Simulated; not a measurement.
**Hypothetical diamond Hf, thickness series**

Base system: Hf in the diamond structure (space group Fd-3m, No. 227; a = 6.5446 Å; a hypothetical phase, not in the database extracts checked). Axes: x, y, z lie along the cube axes.

Free-standing slabs (2 atom(s) a layer) normal to [110] with 15 Å of vacuum; in-plane cell held at bulk, atoms relaxed. In the slabs of 3 to 5 layers atoms move far from their diamond sites (by up to 1.28 Å in the 4-layer slab), and these slabs end lower in energy per atom than the bulk diamond cell (that of 3 layers only just). Their distances below are thus those of rearranged slabs, not of thin diamond-type Hf. The slabs of 1 and 2 layers stay close to their starting sites.

Method: PBE (PAW; 420 eV plane waves; no spin-orbit coupling).

Notes on the quantities. layer's space group: with vacuum.

```json
[
 {"change": "base", "thickness between the outermost nuclei": "–", "layer's space group": "–", "shortest interatomic distance": "2.834 Å"},
 {"change": "1 layer", "thickness between the outermost nuclei": "–", "layer's space group": "Pmma (No. 51)", "shortest interatomic distance": "2.918 Å"},
 {"change": "2 layers", "thickness between the outermost nuclei": "2.41 Å", "layer's space group": "Pmna (No. 53)", "shortest interatomic distance": "2.729 Å"},
 {"change": "3 layers", "thickness between the outermost nuclei": "5.40 Å", "layer's space group": "Pmma (No. 51)", "shortest interatomic distance": "2.716 Å"},
 {"change": "4 layers", "thickness between the outermost nuclei": "8.01 Å", "layer's space group": "Pmna (No. 53)", "shortest interatomic distance": "2.719 Å"},
 {"change": "5 layers", "thickness between the outermost nuclei": "10.99 Å", "layer's space group": "Pmma (No. 51)", "shortest interatomic distance": "2.716 Å"}
]
```

Whether these cells are dynamically stable was not tested. All final runs are without spin polarisation. The bulk diamond cell has a high density of states at the Fermi level, and whether it or the slabs are magnetic at this level was not tested.
